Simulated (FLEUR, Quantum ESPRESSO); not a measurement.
Tm₂CN₂O₂ (P-3m1, 7 atoms in the cell) computed with different codes at matched settings

Self-consistent single point.

```
CELL_PARAMETERS angstrom
      3.66410     0.00000     0.00000
     -1.83205     3.17320     0.00000
      0.00000     0.00000     8.13480
ATOMIC_POSITIONS crystal
  Tm 0.33333 0.66667 0.82419
  Tm 0.66667 0.33333 0.17581
  C  0.00000 0.00000 0.50000
  N  0.00000 0.00000 0.65190
  N  0.00000 0.00000 0.34810
  O  0.66667 0.33333 0.89737
  O  0.33333 0.66667 0.10263
```
Moments meant for the start (each program seeds them in its own way; μB, in the order of the atoms Tm Tm C N N O O): 2.0 2.0 0.0 0.0 0.0 0.0 0.0.

All programs got the same cell, k-point mesh and kind of occupations, and parallel starting moments on the two Tm, though FLEUR's were set to 1.0 μB (in FLEUR's words: jspins = 2; fermiSmearingEnergy = 0.00073499 Htr; mesh (inpgen div1-3) = 6 6 3); potentials, basis and cutoffs are each program's usual ones.

```json
[
 {"code": "FLEUR", "model": "PBEsol, all-electron FLAPW (FLEUR), scalar-relativistic valence", "largest force (eV/Å)": "0.233", "size of the net moment (μB/atom)": "0.57", "cutoff": "Kmax 4.7 1/bohr"},
 {"code": "Quantum ESPRESSO", "model": "PBEsol, SSSP 1.1.2 efficiency (PBE) pseudopotentials", "largest force (eV/Å)": "0.184", "size of the net moment (μB/atom)": "0.57", "cutoff": "55 Ry"}
]
```

Size of the force on each atom (eV/Å): Sizes of forces hide their directions.

| code | Tm1 | Tm2 | C3 | N4 | N5 | O6 | O7 |
|---|---|---|---|---|---|---|---|
| FLEUR | 0.145 | 0.145 | 0.000 | 0.233 | 0.233 | 0.156 | 0.156 |
| Quantum ESPRESSO | 0.184 | 0.184 | 0.000 | 0.095 | 0.095 | 0.138 | 0.138 |

The spread over the programs that give each value: largest force within 0.049 eV/Å (but it sits on N in FLEUR and on Tm in Quantum ESPRESSO, and the forces on N differ by more); size of the net moment within 0.00 μB/atom.

The starting cell comes from a database of computed structures (which also holds hypothetical and non-ambient phases and stackings), without a prior relaxation at this level. On FLEUR's run: Spin-orbit coupling is off. The magnetic order is the one reached from the typed start; others were not searched systematically. With U or open f shells several self-consistent states can exist. The f electrons are in the valence without U or exact exchange, which can misplace them near the Fermi level. Spin-orbit terms, which matter for f shells, are left out. Values depend on the basis (sphere radii, cutoffs, local orbitals), which need not be converged.

Problem. Why do the programs differ, and what cannot be compared?

Solution. Differences of this kind can come from the potentials, where these differ, and from what each basis and cutoff leave unconverged. The zero of total energies and Fermi levels follows the potentials and each program's conventions, so they are not compared here. FLEUR treats all electrons, but the usual bases taken here (sphere radii, linearisation, local orbitals, empty states) were not tested for convergence, so the values are no reference for the others. Site moments depend on each program's spheres or projections; the total moment of the cell does not.

Left out of this page: unnamed code (unsound by tests on forces, stress, charge or solver warnings).
